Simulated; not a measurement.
Starting geometry of a relaxation of a model of amorphous In₉Ga₉Zn₉O₃₉W, as a machine-learned potential (CHGNet) left it. It is a model cell: composition and starting density were chosen by hand, and all elements were melted together.

```xyz
67
Lattice="9.4755 0.0000 0.0000 0.0000 9.4755 0.0000 0.0000 0.0000 9.4755" Properties=species:S:1:pos:R:3 pbc="T T T"
In     7.4564     8.5467     1.8006
In     1.2144     8.0039     7.5104
In     1.4832     8.2800     1.3089
In     8.0577     6.3320     4.9279
In     2.6009     4.3010     1.0655
In     4.5877     6.6744     6.2004
In     9.1552     4.6235     7.7771
In     3.1995     1.2327     9.2577
In     6.5376     9.3315     5.1119
Ga     8.6400     5.3203     1.4407
Ga     7.1982     7.0271     8.1673
Ga     5.6714     5.7793     2.4929
Ga     8.1123     3.1048     4.0351
Ga     3.0964     3.4803     7.1071
Ga     4.0845     9.1610     3.0536
Ga     1.6243     1.7615     3.1656
Ga     4.1972     7.3217     0.0913
Ga     0.6354     8.3875     4.1440
Zn     4.3359     3.7877     4.0771
Zn     1.2127     4.5123     4.8157
Zn     6.3522     3.1596     6.1235
Zn     9.4525     1.4588     6.1650
Zn     5.5744     4.4022     9.1191
Zn     9.4064     2.3843     0.8347
Zn     6.0175     2.0622     2.0619
Zn     2.8087     6.2410     3.2978
Zn     3.1589     0.4809     5.6711
O      5.9240     0.1791     2.9664
O      5.3505     1.4196     0.2582
O      6.0536     0.5703     7.1272
O      3.6003     9.0053     1.0880
O      1.5172     4.3605     6.7421
O      1.3668     9.4035     9.0283
O      8.0688     4.3285     5.6966
O      4.4738     8.6526     5.0726
O      9.1380     7.1997     1.4524
O      2.4569     8.0968     3.3343
O      7.7560     1.3012     1.0237
O      4.9150     4.3746     1.5322
O      0.6887     6.4571     4.5270
O      7.3009     8.6938     9.0290
O      7.6147     5.4028     9.2232
O      7.6635     1.6708     5.2760
O      6.5898     3.0666     8.0791
O      8.7315     1.6498     8.0295
O      5.3365     6.3153     8.3327
O      7.4362     5.7183     2.9608
O      3.2321     7.5278     7.7166
O      2.9450     1.6189     7.1644
O      0.5360     4.3872     0.2448
O      8.7957     3.6020     2.3763
O      5.6229     7.3129     1.4507
O      1.9109     2.2233     1.3294
O      0.5915     2.5810     4.5391
O      3.6127     3.5430     8.8699
O      6.6507     7.2739     6.2520
O      0.5713     0.2525     2.7571
O      6.1538     3.0993     3.7140
O      3.3191     1.3396     3.8018
O      2.5394     4.2865     3.3104
O      9.0288     6.7526     7.3417
O      1.0885     9.2764     5.7744
O      4.5383     4.1402     6.0966
O      2.7739     6.4253     1.0395
O      8.1472     8.3307     4.0607
O      4.6526     5.9663     4.0821
W      6.9451     1.2029     8.6067
```

The numbers are results of PBE, scalar-relativistic without spin-orbit coupling (plane waves to 420 eV, PAW), not measurements. Sampling: the zone centre alone; Fermi-Dirac width 0.02 eV; no spin polarisation. The cell may change its shape at fixed volume.

Bonds are counted up to In-In 3.12 Å, In-Ga 2.90 Å, In-Zn 2.90 Å, In-O 2.68 Å, In-W 3.08 Å, Ga-Ga 2.68 Å, Ga-Zn 2.68 Å, Ga-O 2.40 Å, Ga-W 2.86 Å, Zn-Zn 2.68 Å, Zn-O 2.54 Å, Zn-W 2.86 Å, O-O 1.58 Å, O-W 2.51 Å, W-W 3.04 Å. Two cations that share two anions don't count as bonded, nor two that share one unless they lie closer than In-In 3.04 Å, In-Ga 2.82 Å, In-Zn 2.82 Å, In-W 3.00 Å, Ga-Ga 2.61 Å, Ga-Zn 2.61 Å, Ga-W 2.78 Å, Zn-Zn 2.61 Å, Zn-W 2.78 Å, W-W 2.95 Å.

Task: What does the relaxation do?

Result: The energy falls by 15 meV/atom in 39 steps, and the largest force component goes from 1.02 to 0.008 eV/Å. Self-consistency was reached. Stress components of up to 1.8 GPa stay. Mean coordination at one set of cut-offs (metal atoms count anions alone where O, N, F or Cl are present): In 5.67 to 5.67, Ga 4.67 to 4.67, Zn 4.44 to 4.22, O 3.56 to 3.51, W 6.00 to 6.00.

Task: How do the atoms move (Å, apart from the cell's own change and a common shift)?

Result: 
| atom | dx | dy | dz |
|---|---|---|---|
| O63 | -0.12 | -0.74 | -0.18 |
| Zn21 | -0.25 | -0.46 | 0.36 |
| O45 | -0.08 | -0.56 | -0.31 |
| O40 | 0.22 | 0.36 | 0.44 |
| Zn26 | -0.23 | -0.01 | 0.52 |
| O64 | -0.18 | -0.03 | -0.49 |
| O44 | 0.47 | 0.17 | 0.07 |
| O52 | -0.28 | 0.09 | 0.40 |
| O38 | 0.08 | 0.46 | -0.16 |
| In1 | -0.01 | -0.39 | 0.29 |
| Zn20 | -0.27 | -0.38 | -0.08 |
| Ga13 | -0.39 | 0.26 | 0.05 |
| O54 | 0.35 | -0.29 | -0.04 |
| O51 | 0.12 | 0.29 | 0.34 |
| In6 | 0.16 | 0.43 | -0.01 |
| O59 | 0.19 | -0.27 | -0.27 |
| O58 | -0.16 | 0.17 | -0.34 |
| Zn24 | 0.07 | 0.30 | 0.26 |
| Ga15 | 0.19 | -0.28 | -0.20 |
| O66 | -0.13 | -0.11 | 0.34 |
| O56 | 0.16 | 0.32 | 0.12 |
| Ga16 | 0.15 | -0.26 | -0.19 |
| O42 | -0.13 | 0.16 | 0.28 |
| O34 | 0.21 | 0.22 | -0.16 |
| O47 | -0.11 | 0.29 | 0.14 |
| In2 | -0.03 | -0.09 | -0.32 |
| O39 | -0.13 | 0.28 | 0.00 |
| O32 | -0.19 | -0.23 | 0.00 |
| Ga12 | -0.18 | 0.07 | 0.22 |
| W67 | 0.15 | -0.22 | 0.11 |
| In4 | 0.16 | 0.16 | 0.18 |
| O33 | -0.14 | -0.21 | -0.12 |
| In7 | -0.24 | -0.12 | 0.07 |
| O43 | -0.05 | 0.26 | -0.09 |
| O36 | 0.08 | -0.12 | 0.23 |
| In8 | -0.09 | -0.23 | -0.11 |
| O37 | 0.07 | -0.18 | -0.18 |
| O30 | -0.06 | 0.26 | 0.00 |
| In3 | 0.00 | -0.17 | -0.19 |
| O28 | 0.23 | 0.03 | -0.09 |
| O48 | 0.04 | 0.20 | -0.15 |
| O31 | 0.06 | -0.07 | -0.23 |
| O55 | 0.12 | 0.18 | -0.10 |
| O41 | -0.08 | 0.03 | 0.23 |
| O57 | 0.04 | -0.14 | -0.19 |
| In9 | 0.11 | 0.21 | -0.02 |
| O61 | -0.03 | -0.15 | 0.17 |
| O35 | 0.15 | 0.09 | -0.14 |
| Zn25 | -0.11 | -0.19 | -0.03 |
| Zn22 | 0.13 | 0.02 | -0.17 |
| Zn27 | 0.07 | 0.13 | -0.16 |
| O60 | -0.13 | 0.16 | -0.01 |
| Ga18 | 0.14 | 0.09 | -0.10 |
| Ga17 | -0.10 | -0.05 | -0.16 |
| Ga14 | -0.14 | -0.13 | 0.01 |
| O49 | -0.18 | -0.05 | 0.02 |
| O62 | 0.15 | 0.07 | -0.09 |
| O65 | 0.11 | 0.05 | 0.14 |
| Zn19 | -0.15 | 0.03 | -0.05 |
| Ga10 | -0.03 | 0.03 | 0.14 |
| In5 | 0.02 | 0.12 | -0.06 |
| Ga11 | 0.04 | 0.02 | 0.13 |
| O50 | -0.09 | -0.03 | 0.08 |
| O53 | 0.07 | 0.03 | -0.09 |
| O29 | -0.02 | 0.05 | -0.11 |
| Zn23 | 0.11 | 0.00 | 0.05 |
| O46 | 0.06 | 0.08 | -0.05 |
